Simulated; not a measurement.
# Convergence study of the k-point mesh for GaAs (R3m, 2 atoms in the cell)

```
GaAs
1.0
    0.00000     2.83913     2.83913
    2.83913     0.00000     2.83913
    2.83913     2.83913     0.00000
Ga As
1 1
Direct
  0.00508   0.00508   0.00508
  0.25000   0.25000   0.25000
```

Level of theory: PBEsol, default PAW files made with PBE (plane waves).

Base settings: basis.ecutwfc = 30.9 Ry; kpoints.mp_grid.grid = 8 8 8; hamiltonian.xc = pbesol; hamiltonian.pseudopotentials = {kind: paw} (the program's default PAW files); scf.occupations.method = fermi_dirac; scf.occupations.width = 0.0015 Ry.

The second cell is the first with its lattice scaled by 0.98.

Only quantities that move along the ladder and can be compared are tabulated.

The count of work is k-points × plane waves × bands × iterations; it is no time. 

The starting cell has typed, rounded lattice constants, without a prior relaxation at this level. Its lattice was rescaled by up to half a per cent. One atom was moved a little off its site on purpose. The program's pressure includes its estimate of the finite-basis (Pulay) stress.

Steps (kpoints.mp_grid.grid): 2 2 2; 3 3 3; 4 4 4; 5 5 5; 6 6 6; 7 7 7; 8 8 8; 9 9 9; 10 10 10; 11 11 11; 12 12 12; 13 13 13; 14 14 14; 16 16 16; 18 18 18; 20 20 20; 22 22 22.

Question: What is the coarsest kpoints.mp_grid.grid that holds the forces within 0.02 eV/Å of the last step, with all finer ones?

Answer: 4 4 4, at 0.013 of the last step's count of work; the step before is off by 0.024 eV/Å.

Question: What is the coarsest kpoints.mp_grid.grid that holds the energy of the compressed cell less the first within 0.5 meV/atom of the last step, with all finer ones?

Answer: 5 5 5, at 0.019 of the last step's count of work; the step before is off by 2.2 meV/atom.

| kpoints.mp_grid.grid | free energy less the last step's (meV/atom) | energy of the compressed cell less the first (meV/atom) | pressure (GPa) | largest difference of a force vector from the last step's (eV/Å) | gap on the mesh (eV) | count of work / last |
|---|---|---|---|---|---|---|
| 2 2 2 | 1235.02 | 65.19 | 5.21 | 0.049 | 0.167 | 0.0052 |
| 3 3 3 | 300.15 | 23.99 | 0.54 | 0.024 | 0.222 | 0.0059 |
| 4 4 4 | 93.13 | 15.55 | -0.38 | 0.011 | 0.243 | 0.013 |
| 5 5 5 | 33.52 | 13.50 | -0.60 | 0.005 | 0.252 | 0.019 |
| 6 6 6 | 13.51 | 13.03 | -0.65 | 0.003 | 0.256 | 0.031 |
| 7 7 7 | 5.97 | 13.01 | -0.64 | 0.002 | 0.258 | 0.043 |
| 8 8 8 | 2.84 | 13.07 | -0.63 | 0.001 | 0.259 | 0.063 |
| 9 9 9 | 1.43 | 13.15 | -0.62 | 0.001 | 0.259 | 0.083 |
| 10 10 10 | 0.76 | 13.21 | -0.61 | 0.001 | 0.259 | 0.11 |
| 11 11 11 | 0.42 | 13.25 | -0.61 | 0.000 | 0.260 | 0.14 |
| 12 12 12 | 0.24 | 13.28 | -0.60 | 0.000 | 0.260 | 0.18 |
| 13 13 13 | 0.15 | 13.30 | -0.60 | 0.000 | 0.260 | 0.23 |
| 14 14 14 | 0.09 | 13.31 | -0.60 | 0.000 | 0.260 | 0.28 |
| 16 16 16 | 0.04 | 13.33 | -0.60 | 0.000 | 0.260 | 0.41 |
| 18 18 18 | 0.01 | 13.34 | -0.59 | 0.000 | 0.260 | 0.57 |
| 20 20 20 | 0.00 | 13.35 | -0.59 | 0.000 | 0.260 | 0.76 |
| 22 22 22 | 0.00 | 13.35 | -0.59 | 0.000 | 0.260 | 1.0 |

The energy difference between the two cells stays within 1 meV/atom of the last step's from 5 5 5 on, the total only from 10 10 10 on: much of the error is common to both cells and cancels.

Keys are those of the program.
